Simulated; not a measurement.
Tunnelling through a barrier is set by its complex band structure: the current falls as exp(−2κd) with the smallest κ.

Data:

```yaml
crystal:
  lattice:
    - [3.28532, 0.00000, 0.00000]
    - [0.00000, 12.82306, 0.00000]
    - [1.64266, 0.00000, 2.84517]
  atoms:
    - { symbol: Mo, position: [0.00000, 0.75000, 0.00000] }
    - { symbol: Mo, position: [0.00000, 0.25000, 0.00000] }
    - { symbol: Se, position: [0.33333, 0.61978, 0.33333] }
    - { symbol: Se, position: [0.66667, 0.38022, 0.66667] }
    - { symbol: Se, position: [0.66667, 0.11978, 0.66667] }
    - { symbol: Se, position: [0.33333, 0.88022, 0.33333] }
```

The cell was relaxed by PBE-D3(BJ); by r2SCAN it stands under a pressure of 2.5 GPa.

Transport runs along the normal of the first two printed cell vectors, the (100) plane of the conventional cell.

The gap is the functional's own. No spin-orbit coupling. Mid-gap values are those at the computed energy nearest the middle.

Problem. Estimate the band gap and the smallest decay constant κ at mid-gap that r2SCAN returns for this system.

Solution. Gap 0.93 eV on a 10×4×10 mesh; κ = 0.203 1/Å, at (0.300, 0.000) of the in-plane reciprocal vectors. At the zone centre the slowest state has κ = 0.27 1/Å.
